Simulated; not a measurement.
A computed series for BaO: response to strain

The parent structure is BaO in the rock salt structure (space group Fm-3m, No. 225; a = 5.573 Å). Axes: x, y, z lie along the cube axes.

Strains are applied to the cell and any free atomic positions relax.

Calculations: Kohn–Sham DFT with the PBE functional, run with PAW and 420 eV plane waves, no spin-orbit coupling.

Base values:

| Item | Result |
|---|---|
| Band gap | 2.10 eV |

**Question.** The aim is a band gap between 1.73 eV and 1.92 eV. Which of these changes reaches it?
(A) isotropic strain −2.60 %
(B) isotropic strain +2.21 %
(C) uniaxial strain ε_yy = −0.58 %

**Answer.** A, isotropic strain −2.60 %. It gives 1.82 eV; uniaxial strain ε_yy = −0.58 % gives 2.05 eV; isotropic strain +2.21 % gives 2.28 eV. Changes not listed may reach it too

Whether these cells are dynamically stable was not tested.
